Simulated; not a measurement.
Structures of equal composition on the (111) surface of fcc Pd: a pseudomorphic layer of Co in the host's stacking; a pseudomorphic layer of Co in the other hollow. The slabs share one bottom face, and each structure is named by its start. These are constructed structures in small cells; real faces may alloy, dewet or reconstruct in larger ones, and not all known structures of the face are among them. Slabs of six Pd layers, about 11 Å thick without the Co, Fermi-Dirac smearing of 0.1 eV. Bottom of the slabs: a bare face, its two planes held. Relaxed from the named starts with such symmetry as they have, on meshes of like density; energies extrapolated to zero smearing; no spin-orbit coupling, no U. Spin-polarised runs, if any, are marked in brackets, and their order is one that fits the cell; the others ran without spin.

Computed with PBE (plane waves to 420 eV, PAW).

Question: Put the candidates in order of energy per 1x1 cell, lowest first, for PBE.

Answer: a pseudomorphic layer of Co in the host's stacking (0.000 eV [spin, 2.6 μB a cell]), a pseudomorphic layer of Co in the other hollow (0.028 eV [spin, 2.7 μB a cell])
